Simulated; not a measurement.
## SnO, response to strain

Take SnO (space group P4/nmm, No. 129; layered, stacked along the Cartesian z axis) as the base.

```yaml
crystal:
  lattice:
    - [3.83709, 0.00000, 0.00000]
    - [0.00000, 3.83709, 0.00000]
    - [0.00000, 0.00000, 4.75881]
  atoms:
    - { symbol: Sn, position: [0.50000, 0.00000, 0.75657] }
    - { symbol: Sn, position: [0.00000, 0.50000, 0.24343] }
    - { symbol: O, position: [0.50000, 0.50000, 0.00000] }
    - { symbol: O, position: [0.00000, 0.00000, 0.00000] }
```

Cartesian axes are those of the cell as printed.

Strains are applied to the cell and any free atomic positions relax.

The values are results of an electronic-structure code, PBE-D3(BJ), PAW, cutoff 420 eV, scalar-relativistic without spin-orbit coupling, not measurements.

Candidates:
(a) uniaxial strain ε_xx = −0.60 %
(b) uniaxial strain ε_xx = −1.80 %
(c) uniaxial strain ε_xx = −2.40 %

Notes on the quantities. energy relative to the base: free energy F.

**Question.** Order them by energy relative to the base, highest first.

**Answer.** (c) uniaxial strain ε_xx = −2.40 % (+3.0 meV/atom), (b) uniaxial strain ε_xx = −1.80 % (+1.7 meV/atom), (a) uniaxial strain ε_xx = −0.60 % (+0.2 meV/atom)

No phonon test of stability was made. The final runs are not spin-polarised.
